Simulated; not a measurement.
Reference: GaN (F-43m), PBEsol, rigid bands (plane waves, PAW, scalar-relativistic); axes and stresses refer to this cell.

```
GaN
1.0
    0.00000     2.24918     2.24918
    2.24918     0.00000     2.24918
    2.24918     2.24918     0.00000
Ga N
1 1
Direct
  0.00000   0.00000   0.00000
  0.75000   0.75000   0.75000
```

- hole conductivity mass: 0.94 mₑ
- Seebeck coefficient, p-type 1e19 cm⁻³: 433 μV/K
- electron conductivity mass: 0.167 mₑ

Question: Change: spin-orbit coupling switched on. What happens to hole conductivity mass, Seebeck coefficient, p-type 1e19 cm⁻³, electron conductivity mass?

Answer: hole conductivity mass grows to 0.97 mₑ; Seebeck coefficient, p-type 1e19 cm⁻³ moves little, to 435 μV/K; electron conductivity mass moves little, to 0.167 mₑ.

Masses are for dilute carriers at 300 K, harmonic means over directions unless an axis is named. Seebeck coefficients are for the stated density at 300 K, with one relaxation time for all states and whether or not that doping can be reached. Spin-orbit coupling is left out unless a row names it. 

GaN (F-43m) is not the form stable at room temperature and pressure; it is a metastable, high-pressure, high- or low-temperature or hypothetical form.
